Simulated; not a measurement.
Defect: interstitial H in wurtzite AlN with all lengths changed by -1 %, charge state +1. All values below come from PBE, PAW (plane waves to 420 eV).

Settings: 72 host sites, the strained lattice (strain from the relaxed PBE one, atoms relaxed), a 2×2×2 k-point mesh shifted by half a step along c, smearing 0.01 eV, spin-restricted, no image-charge correction. Energies are static. The charge state is imposed; whether it is stable for some Fermi level was not computed. Sites that were not tried may lie lower. The start lies 0.038 eV above the lowest site run (PBE).

Relaxed starting cell (atoms counted from 1):

```
CELL_PARAMETERS angstrom
      9.29686     0.00000     0.00000
     -4.64843     8.05131     0.00000
      0.00000     0.00000     9.93596
ATOMIC_POSITIONS crystal
  Al 0.23360 0.12600 0.25701
  Al 0.22244 0.11287 0.74808
  Al 0.22099 0.44581 0.24876
  Al 0.22152 0.44476 0.74895
  Al 0.22188 0.77692 0.24865
  Al 0.22247 0.77646 0.74718
  Al 0.55654 0.11206 0.24968
  Al 0.55517 0.11093 0.74917
  Al 0.55424 0.44469 0.24941
  Al 0.55437 0.44459 0.74988
  Al 0.55311 0.77796 0.24873
  Al 0.55418 0.77742 0.74894
  Al 0.88787 0.11104 0.25052
  Al 0.88799 0.11095 0.74967
  Al 0.88686 0.44230 0.24970
  Al 0.88801 0.44377 0.74916
  Al 0.87288 0.76520 0.25709
  Al 0.88610 0.77651 0.74809
  Al 0.10957 0.22362 0.50065
  Al 0.11097 0.22257 0.99786
  Al 0.10928 0.55563 0.49844
  Al 0.10959 0.55377 0.99804
  Al 0.10949 0.88950 0.50203
  Al 0.11267 0.88635 0.98272
  Al 0.44581 0.22347 0.50150
  Al 0.44465 0.22234 0.99826
  Al 0.44308 0.55584 0.49920
  Al 0.44361 0.55534 0.99885
  Al 0.44329 0.88966 0.49842
  Al 0.44514 0.88934 0.99803
  Al 0.77698 0.22193 0.49994
  Al 0.77733 0.22162 0.99871
  Al 0.77548 0.55311 0.50151
  Al 0.77667 0.55435 0.99824
  Al 0.77531 0.88938 0.50067
  Al 0.77639 0.88799 0.99784
  N  0.22219 0.11206 0.44330
  N  0.22214 0.11095 0.93946
  N  0.22078 0.44497 0.43912
  N  0.22150 0.44405 0.94017
  N  0.21924 0.77967 0.43740
  N  0.22339 0.77554 0.93868
  N  0.55492 0.11164 0.43993
  N  0.55509 0.11082 0.94001
  N  0.55431 0.44465 0.43992
  N  0.55463 0.44437 0.94058
  N  0.55396 0.77816 0.43911
  N  0.55489 0.77745 0.94017
  N  0.88813 0.11080 0.44046
  N  0.88859 0.11035 0.94073
  N  0.88729 0.44399 0.43994
  N  0.88810 0.44383 0.94001
  N  0.88690 0.77675 0.44332
  N  0.88805 0.77687 0.93946
  N  0.11114 0.22088 0.19026
  N  0.11015 0.22252 0.69062
  N  0.10901 0.55761 0.18924
  N  0.11010 0.55534 0.68893
  N  0.10325 0.89575 0.18574
  N  0.11030 0.88867 0.69240
  N  0.44625 0.22332 0.18966
  N  0.44445 0.22260 0.69101
  N  0.44316 0.55579 0.18991
  N  0.44345 0.55550 0.68991
  N  0.44122 0.88988 0.18925
  N  0.44360 0.88883 0.68891
  N  0.77767 0.22119 0.18974
  N  0.77709 0.22183 0.69036
  N  0.77562 0.55262 0.18966
  N  0.77636 0.55451 0.69101
  N  0.77810 0.88776 0.19026
  N  0.77641 0.88878 0.69062
  H  0.04121 0.95708 0.15314
```
Cell charge +1.

End state 1 differs by these moves (Å; atoms that move under 0.08 Å are left out):

```
atom  element     Δx     Δy     Δz
----  -------  -----  -----  -----
1          Al  -0.05  -0.07   0.00
2          Al   0.00   0.10  -0.06
5          Al   0.03  -0.02   0.08
6          Al   0.08  -0.05  -0.05
17         Al   0.03   0.07   0.01
18         Al  -0.09  -0.05  -0.06
24         Al  -0.03   0.02  -0.65
41          N   0.03  -0.02   0.10
59          N   0.09  -0.06   0.29
60          N   0.00   0.00   0.14
73          H   0.93  -0.58  -0.40
```

Question: Give the forward and backward barriers to end state 1 at the level PBE, PAW.

Answer: forward 0.087 eV, backward 0.13 eV; at the saddle point atom 73 has neighbours Al at 1.90, Al at 2.08, Al at 2.14; N at 1.03 Å. The saddle point's order was not checked.

End state 2 differs by these moves (Å; atoms that move under 0.08 Å are left out):

```
atom  element     Δx     Δy     Δz
----  -------  -----  -----  -----
1          Al  -0.04  -0.12  -0.06
13         Al  -0.04   0.12   0.06
17         Al   0.17   0.00   0.00
24         Al  -0.03   0.01   0.15
36         Al  -0.03  -0.01  -0.15
59          N   0.08  -0.06   0.04
71          N   0.08   0.06  -0.04
73          H  -1.18   0.00   0.00
```

Question: Give the forward and backward barriers to end state 2 at the level PBE, PAW.

Answer: forward 0.67 eV, backward 0.67 eV; at the saddle point atom 73 has neighbours Al at 1.72; 2 N at 1.41 Å. The saddle point's order was not checked, and it lies on a symmetry element of the cell, where a band can be held.
